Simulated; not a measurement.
Electronic density of states of amorphous silicon (Si₆₄), density 2.21 g/cm³, on a 2×2×2 Γ-centred mesh with a Gaussian width of 0.1 eV; energies count from the Fermi level. Cell and mesh are small, so fine structure isn't converged. The numbers are results of PBE, scalar-relativistic without spin-orbit coupling (plane waves to 420 eV, PAW), not measurements. Sampling: a 2×2×2 Γ-centred mesh; Fermi-Dirac width 0.05 eV; no spin polarisation. The levels at the Fermi energy are partly filled. A closed spacing in one fast-quenched cell at PBE doesn't show the material to be a metal.

The cell was made by melting and quenching with the CHGNet potential and then relaxed with DFT. The hot cell started wider than the set density and was brought back towards it in steps. It is the lowest in DFT energy of 2 quenches. It is a model cell: composition and starting density were chosen by hand, and all elements were melted together. No dispersion term was used. A short ab initio anneal came between quench and relaxation. Its density started from a set value of 2.17 and ended at 2.21 g/cm³. The simulated quench (nominally 120 K/ps over its main leg) is rapid and tends to freeze in more defects than a deposited or slowly cooled glass has. A cell of this size samples the disorder only roughly. The volume was free in the relaxation, at fixed shape. Stress components on the final sampling reach 0.9 GPa. On a 2×2×2 Γ-centred mesh force components of up to 0.22 eV/Å stay, since the relaxation ran on one k-point at (1/4, 1/4, 1/4).

(E - EF (eV), states/(eV atom)): (-12.00, 0.12); (-11.90, 0.11); (-11.80, 0.12); (-11.70, 0.09); (-11.60, 0.12); (-11.50, 0.16); (-11.40, 0.16); (-11.30, 0.19); (-11.20, 0.17); (-11.10, 0.17); (-11.00, 0.21); (-10.90, 0.25); (-10.80, 0.24); (-10.70, 0.26); (-10.60, 0.24); (-10.50, 0.20); (-10.40, 0.19); (-10.30, 0.22); (-10.20, 0.29); (-10.10, 0.32); (-10.00, 0.31); (-9.90, 0.32); (-9.80, 0.30); (-9.70, 0.29); (-9.60, 0.25); (-9.50, 0.27); (-9.40, 0.27); (-9.30, 0.25); (-9.20, 0.27); (-9.10, 0.31); (-9.00, 0.29); (-8.90, 0.25); (-8.80, 0.25); (-8.70, 0.25); (-8.60, 0.25); (-8.50, 0.28); (-8.40, 0.29); (-8.30, 0.29); (-8.20, 0.29); (-8.10, 0.30); (-8.00, 0.27); (-7.90, 0.27); (-7.80, 0.28); (-7.70, 0.27); (-7.60, 0.23); (-7.50, 0.25); (-7.40, 0.27); (-7.30, 0.29); (-7.20, 0.29); (-7.10, 0.24); (-7.00, 0.19); (-6.90, 0.22); (-6.80, 0.24); (-6.70, 0.28); (-6.60, 0.33); (-6.50, 0.26); (-6.40, 0.22); (-6.30, 0.24); (-6.20, 0.29); (-6.10, 0.28); (-6.00, 0.26); (-5.90, 0.27); (-5.80, 0.33); (-5.70, 0.31); (-5.60, 0.32); (-5.50, 0.32); (-5.40, 0.28); (-5.30, 0.28); (-5.20, 0.29); (-5.10, 0.30); (-5.00, 0.25); (-4.90, 0.26); (-4.80, 0.30); (-4.70, 0.24); (-4.60, 0.27); (-4.50, 0.31); (-4.40, 0.30); (-4.30, 0.33); (-4.20, 0.43); (-4.10, 0.46); (-4.00, 0.46); (-3.90, 0.48); (-3.80, 0.46); (-3.70, 0.48); (-3.60, 0.51); (-3.50, 0.50); (-3.40, 0.45); (-3.30, 0.47); (-3.20, 0.50); (-3.10, 0.49); (-3.00, 0.50); (-2.90, 0.55); (-2.80, 0.58); (-2.70, 0.57); (-2.60, 0.56); (-2.50, 0.55); (-2.40, 0.55); (-2.30, 0.56); (-2.20, 0.59); (-2.10, 0.64); (-2.00, 0.58); (-1.90, 0.54); (-1.80, 0.55); (-1.70, 0.56); (-1.60, 0.57); (-1.50, 0.57); (-1.40, 0.60); (-1.30, 0.51); (-1.20, 0.44); (-1.10, 0.41); (-1.00, 0.44); (-0.90, 0.46); (-0.80, 0.43); (-0.70, 0.37); (-0.60, 0.29); (-0.50, 0.27); (-0.40, 0.26); (-0.30, 0.26); (-0.20, 0.23); (-0.10, 0.17); (0.00, 0.09); (0.10, 0.11); (0.20, 0.14); (0.30, 0.15); (0.40, 0.15); (0.50, 0.18); (0.60, 0.25); (0.70, 0.27); (0.80, 0.30); (0.90, 0.38); (1.00, 0.42); (1.10, 0.43); (1.20, 0.50); (1.30, 0.53); (1.40, 0.48); (1.50, 0.52); (1.60, 0.52)
